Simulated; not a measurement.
Start from PtS$_{2}$ in the CdI2 type structure (space group P-3m1, No. 164; a = 3.552 Å, c = 5.128 Å; layered, stacked along the Cartesian z axis).

Now apply this change: full substitution Pt → Sn; the structure is relaxed again.

Levels (PAW): r2SCAN+rVV10 (500 eV, scalar-relativistic without spin-orbit coupling); HSE06+SOC (420 eV, spin-orbit coupling included).

The geometry is relaxed with r2SCAN+rVV10.

| Item | Result |
|---|---|
| r2SCAN+rVV10 lowest conduction level above the VBM at special points | L 1.81 eV; M 1.98 eV; Γ 2.37 eV |

What does HSE06+SOC give at this geometry for the lowest conduction level above the VBM at special points?

The lowest conduction level above the VBM at special points becomes L 2.40 eV; M 2.56 eV; Γ 2.90 eV (r2SCAN+rVV10: L 1.81 eV; M 1.98 eV; Γ 2.37 eV).

Single points use the geometry relaxed with r2SCAN+rVV10. HSE06 gaps are upper bounds (no full band path). Differences between runs with and without spin-orbit coupling are approximate. The levels and masses belong to the bands next to the band gap. Whether these cells are dynamically stable was not tested.
